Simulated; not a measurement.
Structure of amorphous Si14B14C14N28 (periodic cell): The frame is taken from the quench, at a set temperature of 300 K (mean kinetic temperature of the stretch 392 K), run with the CHGNet potential and a short-range wall. N atoms were pushed apart under 1.9 Å during the dynamics, to hinder bonds among them. The volume is set by the preparation, not predicted. It is a model cell: composition and starting density were chosen by hand, and all elements were melted together. Levels lie close to the Fermi energy in this frame, and no moments were tried. The stretch lasted under a few ps.

```yaml
crystal:
  lattice:
    - [9.48510, 0.00000, 0.00000]
    - [0.00000, 9.48510, 0.00000]
    - [0.00000, 0.00000, 9.48510]
  atoms:
    - { symbol: Si, position: [0.17807, 0.81239, 0.08517] }
    - { symbol: Si, position: [0.35935, 0.54266, 0.29078] }
    - { symbol: Si, position: [0.89824, 0.65686, 0.72548] }
    - { symbol: Si, position: [0.42351, 0.37475, 0.51305] }
    - { symbol: Si, position: [0.42363, 0.93478, 0.89620] }
    - { symbol: Si, position: [0.70144, 0.11239, 0.78863] }
    - { symbol: Si, position: [0.94012, 0.39413, 0.45439] }
    - { symbol: Si, position: [0.28688, 0.05443, 0.11397] }
    - { symbol: Si, position: [0.37365, 0.83882, 0.58195] }
    - { symbol: Si, position: [0.20031, 0.97609, 0.34543] }
    - { symbol: Si, position: [0.59064, 0.73459, 0.37473] }
    - { symbol: Si, position: [0.84193, 0.23060, 0.15705] }
    - { symbol: Si, position: [0.90382, 0.69497, 0.02428] }
    - { symbol: Si, position: [0.63662, 0.97360, 0.19348] }
    - { symbol: B, position: [0.30578, 0.11896, 0.57688] }
    - { symbol: B, position: [0.10926, 0.26351, 0.25733] }
    - { symbol: B, position: [0.79559, 0.51349, 0.22525] }
    - { symbol: B, position: [0.07216, 0.76123, 0.50145] }
    - { symbol: B, position: [0.55615, 0.33999, 0.21608] }
    - { symbol: B, position: [0.67622, 0.46228, 0.05974] }
    - { symbol: B, position: [0.97879, 0.47503, 0.85366] }
    - { symbol: B, position: [0.87242, 0.67219, 0.42056] }
    - { symbol: B, position: [0.88829, 0.20448, 0.95598] }
    - { symbol: B, position: [0.81503, 0.17556, 0.36676] }
    - { symbol: B, position: [0.59858, 0.84323, 0.68746] }
    - { symbol: B, position: [0.80510, 0.92476, 0.83671] }
    - { symbol: B, position: [0.43392, 0.21989, 0.77227] }
    - { symbol: B, position: [0.43998, 0.17910, 0.00876] }
    - { symbol: C, position: [0.49991, 0.11594, 0.86896] }
    - { symbol: C, position: [0.17223, 0.60859, 0.05602] }
    - { symbol: C, position: [0.83226, 0.28429, 0.57850] }
    - { symbol: C, position: [0.50027, 0.31577, 0.06476] }
    - { symbol: C, position: [0.48485, 0.66187, 0.21174] }
    - { symbol: C, position: [0.83031, 0.80241, 0.32762] }
    - { symbol: C, position: [0.20699, 0.49779, 0.16003] }
    - { symbol: C, position: [0.88915, 0.32826, 0.83782] }
    - { symbol: C, position: [0.63757, 0.51954, 0.66847] }
    - { symbol: C, position: [0.05324, 0.56086, 0.96820] }
    - { symbol: C, position: [0.27811, 0.59589, 0.46930] }
    - { symbol: C, position: [0.81387, 0.27163, 0.72404] }
    - { symbol: C, position: [0.96424, 0.85427, 0.27313] }
    - { symbol: C, position: [0.49926, 0.74500, 0.10082] }
    - { symbol: N, position: [0.71234, 0.94703, 0.71412] }
    - { symbol: N, position: [0.06787, 0.86277, 0.38143] }
    - { symbol: N, position: [0.94913, 0.25411, 0.31874] }
    - { symbol: N, position: [0.27795, 0.88867, 0.20911] }
    - { symbol: N, position: [0.77188, 0.18645, 0.50231] }
    - { symbol: N, position: [0.71484, 0.38489, 0.19348] }
    - { symbol: N, position: [0.25181, 0.93490, 0.95448] }
    - { symbol: N, position: [0.54359, 0.80405, 0.53299] }
    - { symbol: N, position: [0.17760, 0.13225, 0.23851] }
    - { symbol: N, position: [0.84157, 0.06671, 0.89961] }
    - { symbol: N, position: [0.46152, 0.37871, 0.33061] }
    - { symbol: N, position: [0.70918, 0.81380, 0.26015] }
    - { symbol: N, position: [0.56245, 0.40505, 0.97560] }
    - { symbol: N, position: [0.53168, 0.85877, 0.02898] }
    - { symbol: N, position: [0.98789, 0.81946, 0.12782] }
    - { symbol: N, position: [0.26991, 0.47145, 0.52904] }
    - { symbol: N, position: [0.55280, 0.43528, 0.62837] }
    - { symbol: N, position: [0.85803, 0.53231, 0.35478] }
    - { symbol: N, position: [0.44828, 0.85273, 0.74238] }
    - { symbol: N, position: [0.38984, 0.21923, 0.62450] }
    - { symbol: N, position: [0.74662, 0.10941, 0.24694] }
    - { symbol: N, position: [0.77686, 0.58738, 0.09595] }
    - { symbol: N, position: [0.22752, 0.72357, 0.53224] }
    - { symbol: N, position: [0.29375, 0.99928, 0.50358] }
    - { symbol: N, position: [0.94656, 0.70042, 0.55220] }
    - { symbol: N, position: [0.86800, 0.78250, 0.86571] }
    - { symbol: N, position: [0.13385, 0.39014, 0.18781] }
    - { symbol: N, position: [0.72273, 0.60675, 0.70837] }
```

These are PBE, scalar-relativistic without spin-orbit coupling (plane waves to 420 eV, PAW) values and carry that method's errors. Sampling: the zone centre alone; Fermi-Dirac width 0.02 eV; no spin polarisation. One k-point is coarse where levels lie close to the Fermi energy, as here: forces can move by some tenths of an eV/Å on a denser mesh.

What static pressure (without the ions' kinetic part) does the frame have on this sampling and cutoff?

0.76 GPa

Give the DFT forces beside those of the CHGNet potential, and the mean absolute difference of the components.


| atom | Fx | Fy | Fz | Fx CHGNet | Fy CHGNet | Fz CHGNet |
|---|---|---|---|---|---|---|
| Si1 | 0.05 | -1.93 | -2.24 | -0.35 | -1.16 | -1.17 |
| Si2 | -0.16 | -0.46 | -1.40 | -0.95 | -0.60 | -0.23 |
| Si3 | -0.22 | -1.54 | 1.76 | -0.51 | 0.02 | 0.75 |
| Si4 | 0.88 | 0.39 | 0.24 | 0.20 | 0.03 | 0.46 |
| Si5 | -0.62 | 0.46 | 1.24 | -0.51 | 0.27 | 0.11 |
| Si6 | -0.62 | 2.52 | -0.75 | -0.36 | 0.95 | 0.15 |
| Si7 | 1.66 | 0.00 | -0.05 | -0.03 | -0.22 | 0.05 |
| Si8 | 2.04 | 0.23 | -2.72 | 0.57 | 0.14 | -1.24 |
| Si9 | -1.72 | -1.06 | -1.28 | -0.69 | 0.23 | -0.62 |
| Si10 | 0.02 | 0.03 | -0.88 | 0.63 | 0.40 | -0.37 |
| Si11 | -0.36 | -1.12 | -1.25 | -0.17 | -0.46 | -0.49 |
| Si12 | 0.08 | 1.47 | -0.78 | -0.10 | 0.71 | -0.15 |
| Si13 | 0.60 | -0.28 | -2.41 | 0.49 | -0.60 | -1.05 |
| Si14 | -0.95 | 0.45 | -0.33 | 0.02 | 0.28 | -0.28 |
| B15 | 0.38 | -0.84 | -1.03 | -0.19 | -0.03 | -0.17 |
| B16 | -1.42 | 1.07 | -0.27 | -1.03 | -0.46 | 0.12 |
| B17 | -1.01 | 0.08 | -0.65 | -0.15 | 0.15 | -0.23 |
| B18 | 2.15 | 1.12 | -0.71 | 1.42 | 0.67 | -0.56 |
| B19 | -0.29 | 0.67 | 0.59 | -0.53 | 0.43 | 0.57 |
| B20 | 1.00 | 1.48 | -1.23 | 0.61 | 0.91 | -0.84 |
| B21 | -0.97 | -0.62 | 0.17 | -0.42 | -0.53 | 0.36 |
| B22 | -1.96 | 0.07 | -0.75 | -0.73 | 0.02 | -0.22 |
| B23 | 0.00 | 0.30 | -1.36 | -0.43 | -0.28 | -0.73 |
| B24 | 0.71 | -2.43 | 0.28 | 0.84 | -0.58 | -1.33 |
| B25 | -1.92 | 1.47 | -2.92 | -0.96 | 0.51 | -1.77 |
| B26 | 2.46 | -1.07 | 0.81 | 1.15 | -0.22 | 0.21 |
| B27 | 0.25 | -1.08 | 0.25 | 0.08 | -0.08 | -0.50 |
| B28 | -1.32 | 0.32 | 1.94 | -0.65 | -0.70 | 0.24 |
| C29 | 0.87 | 0.33 | -1.46 | 1.05 | 0.31 | -0.46 |
| C30 | -1.51 | -1.61 | -0.29 | -1.37 | -0.86 | -1.22 |
| C31 | -0.13 | 0.60 | 2.03 | 0.15 | 0.26 | -0.33 |
| C32 | -0.12 | -1.52 | -0.03 | 0.27 | -0.14 | -0.67 |
| C33 | -0.13 | 0.39 | 0.22 | 0.46 | 0.94 | 0.84 |
| C34 | 2.65 | 0.68 | 0.09 | 1.63 | 0.15 | 0.23 |
| C35 | 2.09 | 2.69 | 0.06 | 0.70 | 0.76 | 0.37 |
| C36 | 1.85 | 0.72 | 2.19 | 0.94 | 0.39 | 0.71 |
| C37 | 1.18 | 0.73 | -0.01 | 0.87 | 0.67 | 0.22 |
| C38 | -0.21 | 1.94 | 0.24 | 0.23 | 0.72 | 0.43 |
| C39 | 1.21 | -1.34 | -0.03 | -0.11 | -0.57 | 0.50 |
| C40 | -0.50 | 0.40 | -0.77 | -0.07 | 0.58 | 1.04 |
| C41 | -2.51 | -2.14 | 0.23 | -0.87 | -0.91 | -0.36 |
| C42 | -0.63 | 1.13 | -0.83 | 0.10 | 1.19 | -1.55 |
| N43 | -0.89 | -2.65 | 0.74 | -0.39 | -1.09 | 0.56 |
| N44 | -1.02 | -0.23 | -0.10 | -1.54 | -0.42 | -0.04 |
| N45 | -0.36 | 0.65 | -0.73 | 0.15 | 0.34 | -0.36 |
| N46 | 0.77 | 1.88 | 1.81 | 0.54 | 1.16 | 1.28 |
| N47 | -1.77 | -0.86 | -0.64 | -0.78 | -0.30 | 0.33 |
| N48 | -1.02 | -1.89 | -0.34 | -0.70 | -1.52 | -0.07 |
| N49 | -1.36 | -0.03 | 0.98 | -0.64 | 0.18 | 0.50 |
| N50 | 0.71 | 0.26 | -0.13 | 0.66 | -0.20 | -0.73 |
| N51 | 0.29 | -1.77 | 1.54 | 0.20 | -0.92 | 0.69 |
| N52 | -0.92 | -1.26 | 0.92 | -0.12 | -0.87 | 0.66 |
| N53 | -0.62 | 0.47 | 1.83 | 0.16 | 0.08 | 0.77 |
| N54 | 0.05 | 1.36 | -0.76 | -0.37 | 1.06 | 0.36 |
| N55 | 1.38 | 1.71 | -0.09 | 0.76 | 0.60 | 1.32 |
| N56 | 0.72 | -2.03 | 1.55 | 0.20 | -1.89 | 1.76 |
| N57 | 1.83 | 1.75 | 2.17 | 1.15 | 1.13 | 1.31 |
| N58 | -0.38 | 0.65 | 0.90 | 0.50 | 0.61 | -0.29 |
| N59 | -2.23 | -1.10 | -1.04 | -1.60 | -1.28 | -1.11 |
| N60 | 1.74 | 1.49 | 3.19 | 0.69 | 0.25 | 1.70 |
| N61 | 0.91 | -0.71 | 0.97 | 0.04 | -0.41 | 1.10 |
| N62 | 0.35 | 2.07 | 1.05 | 0.33 | 0.90 | 0.25 |
| N63 | 0.12 | -0.78 | -0.11 | -0.18 | -0.71 | 0.08 |
| N64 | -0.43 | -0.69 | -0.63 | -0.95 | -0.37 | -1.03 |
| N65 | 0.52 | 0.80 | 0.60 | 0.31 | -0.36 | 0.01 |
| N66 | -0.38 | -0.77 | 0.22 | -0.03 | -1.06 | -0.13 |
| N67 | 0.74 | -0.54 | 0.99 | 0.43 | -0.19 | 0.57 |
| N68 | 0.09 | 1.04 | -0.84 | -0.22 | 1.13 | -0.23 |
| N69 | -0.96 | -1.99 | 0.53 | 0.07 | 0.37 | -0.07 |
| N70 | -0.75 | 0.42 | -0.45 | 0.12 | 0.51 | 0.00 |
(forces in eV/Å)
Mean absolute difference 0.641 eV/Å against an r.m.s. DFT component of 1.20 eV/Å.
